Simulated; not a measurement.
```
CELL_PARAMETERS angstrom
     -0.00703    -5.95797    -4.65132
     -5.15371     2.97550    -4.65465
      5.15624     2.98508    -4.65132
ATOMIC_POSITIONS crystal
  Zn 0.75101 0.76588 0.25451
  Zn 0.77441 0.27973 0.79447
  Li 0.28583 0.78151 0.78740
  Zn 0.29652 0.27730 0.27272
  Li 0.28740 0.28151 0.78583
  Zn 0.29447 0.77973 0.27441
  Zn 0.75451 0.26588 0.25101
  Zn 0.77272 0.77730 0.79652
  Ti 0.49204 0.50633 0.99062
  Ti 0.49949 0.00137 0.50618
  Nb 0.99645 0.50049 0.50243
  Ti 0.01261 0.99292 0.99862
  Nb 0.00243 0.00049 0.49645
  Ti 0.00618 0.50137 0.99949
  Ti 0.49062 0.00633 0.99204
  Ti 0.49862 0.49292 0.51261
  O  0.73676 0.04208 0.40887
  O  0.73171 0.53581 0.91608
  O  0.23510 0.03726 0.91773
  O  0.23164 0.54882 0.41621
  O  0.91106 0.73795 0.55195
  O  0.91560 0.23029 0.03878
  O  0.41609 0.73300 0.03697
  O  0.41894 0.23480 0.53443
  O  0.04732 0.91118 0.23644
  O  0.04197 0.41879 0.73578
  O  0.54585 0.91758 0.73126
  O  0.53489 0.41531 0.23005
  O  0.05195 0.23795 0.41106
  O  0.03443 0.73480 0.91894
  O  0.53697 0.23300 0.91609
  O  0.53878 0.73029 0.41560
  O  0.23578 0.91879 0.54197
  O  0.23126 0.41758 0.04585
  O  0.73005 0.91531 0.03489
  O  0.73644 0.41118 0.54732
  O  0.91621 0.04882 0.73164
  O  0.90887 0.54208 0.23676
  O  0.41608 0.03581 0.23171
  O  0.41773 0.53726 0.73510
```

Calculation: PBE (plane waves to 420 eV, PAW). Spin–orbit coupling is left out; the runs are not spin-polarised; PBE gaps are too small against experiment. Its k-point mesh 3×3×3, Fermi–Dirac width 0.01 eV.

Give the composition and order of this alloy cell, and its volume, bond lengths and gap.

A 40-atom cell of (Li,Zn)(Nb,Ti)O3 started in the LiNbO3 type structure, site fractions Li 0.250, Zn 0.750, Nb 0.250, Ti 0.750, short-range order +0.11 in the first shell of the mixed sites (0 is random, a negative value favours unlike neighbours), space group Cc at the end.
| Property | Result |
|---|---|
| volume per atom | 10.72 Å³ |
| O–Ti bonds | 2.013 Å on average, from 1.796 to 2.248 (36) |
| Ti–Zn bonds | 3.190 Å on average, from 3.018 to 3.399 (30) |
| O–Zn bonds | 2.073 Å on average, from 1.951 to 2.233 (26) |
| Nb–Zn bonds | 3.315 Å on average, from 3.139 to 3.483 (12) |
| check of the structure type | not passed: over a tenth of the atoms count other neighbours than the ideal type within 1.2 times their shortest bond (scaled by covalent radii), so no mixing enthalpy is given |
| PBE gap over the mesh and listed points off it | 2.86 eV |
